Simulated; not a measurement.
Base system: NiBr2 (space group R-3m, No. 166; a = 3.6416 Å, c = 18.3401 Å (hexagonal axes); ferromagnetic; layered, stacked along the Cartesian z axis).

Calculations: r2SCAN+rVV10, spin-orbit coupling left out.

Before the change:

```
Property                    Result
-------------------  -------------
Largest site moment        1.54 μB
Magnetic state       ferromagnetic
Smallest direct gap        1.88 eV
```

Modification: a free-standing slab of 2 layers (6 atoms, 3 a layer) is cut normal to the stacking axis, with 15 Å of vacuum and the in-plane cell relaxed.

### Question
Estimate the effect on the largest site moment.

### Answer
The largest site moment is still 1.54 μB.

### Question
What does the calculation give for the gap character after the change?

### Answer
The gap character amounts to indirect, Γ → K–Γ (27 % along).

### Question
Predict the new smallest direct gap.

### Answer
The smallest direct gap hardly changes: it is 1.90 eV. Both values are read at the points of different k-meshes, so a difference of 0.02 eV is not resolved.

### Question
What happens to the excess energy per area of both faces?

### Answer
The excess energy per area of both faces (slab less bulk energy over the cell's area: twice a surface energy) is 0.24 J/m².

Slab and bulk use different k-meshes, which limits the precision of the excess energy. No phonon test of stability was made. No Hubbard U is applied. Bulk and slab were both started ferromagnetic; other orders, such as the antiparallel layers of NiBr2's measured antiferromagnetic phase, were not tried and can change the gap. The two band edges lie in opposite spin channels, so the gap is a spin-flip gap. Labels are those of the standard path for the cell's own space group.
